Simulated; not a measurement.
## Rock-salt CdTe (model structure)

Computed with PBE (plane waves, PAW).

Numerical settings: plane-wave cutoff 500 eV, 12×12×12 k mesh, Fermi–Dirac smearing 0.05 eV, scalar-relativistic PAW data made under PBE.

Cell (relaxed at this level):

```cif
data_Cd4Te4
_chemical_formula_sum 'Cd4 Te4'
_space_group_name_H-M_alt 'Fm-3m'
_space_group_IT_number 225
_space_group_name_Hall '-F 4 2 3'
_cell_length_a 6.12356
_cell_length_b 6.12356
_cell_length_c 6.12356
_cell_angle_alpha 90.000
_cell_angle_beta 90.000
_cell_angle_gamma 90.000
loop_
_atom_site_label
_atom_site_type_symbol
_atom_site_symmetry_multiplicity
_atom_site_Wyckoff_symbol
_atom_site_fract_x
_atom_site_fract_y
_atom_site_fract_z
_atom_site_occupancy
Cd1 Cd 4 a 0.00000 0.00000 0.00000 1
Te1 Te 4 b 0.50000 0.50000 0.50000 1
```
(The calculation used a cell of 2 atoms; values per cell refer to that cell.)

```yaml
band_gap: zero (no gap)
```

Note: the relaxation could raise the start's symmetry but not lower it, so the cell can be a saddle point.

Spin–orbit coupling is not included.

Computed values are for the static lattice.

It cost around 30 core-seconds (rough) of CPU time.

A model structure was made by putting elements into a prototype or built by hand; it is no filed structure, need not be a known phase, and can be a saddle point held by its symmetry.
